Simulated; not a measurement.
The reference is C in the diamond structure (space group Fd-3m, No. 227; a = 3.554 Å). Axes: x, y, z lie along the cube axes.

All numbers come from PBEsol, spin-orbit coupling left out, earlier PAW set.

Base values:

| Property | Value |
|---|---|
| Valence-band top at Γ | 0.00, 0.00, 0.00 eV |
| Valley order | a point along ⟨100⟩, about 1.3 Å⁻¹ from Γ 4.04 eV |
| Shortest interatomic distance | 1.539 Å |

The change: the symmetric strain tensor [-0.0172 -0.0097 0.0167; -0.0097 0.0006 -0.0030; 0.0167 -0.0030 0.0036]; the atoms relax in the strained cell.

Task: What happens to the valence-band top at Γ, energy relative to the base, valley order, shortest interatomic distance and stress?

Result: The valence-band top at Γ (three highest levels, from the VBM) changes from 0.00, 0.00, 0.00 eV to 0.00, -0.31, -0.38 eV; the energy increases by 22 meV/atom; the valley order (the lowest conduction-band minima on the path, energy above the VBM, named in the base's zone) becomes a point along [100], about 1.3 Å⁻¹ from Γ 3.53 eV; a point along [010], about 1.4 Å⁻¹ from Γ 3.81 eV; a point along [001], about 1.4 Å⁻¹ from Γ 4.00 eV; Γ 4.72 eV (base: a point along ⟨100⟩, about 1.3 Å⁻¹ from Γ 4.04 eV); the shortest interatomic distance falls by 0.027 Å, from 1.539 Å to 1.512 Å; the stress (xx, yy, zz, yz, xz, xy; compression positive) comes out as (19.09, 1.91, -0.56, 3.24, -19.97, 11.66) GPa.

The levels and masses belong to the bands next to the band gap. No phonon test of stability was made.
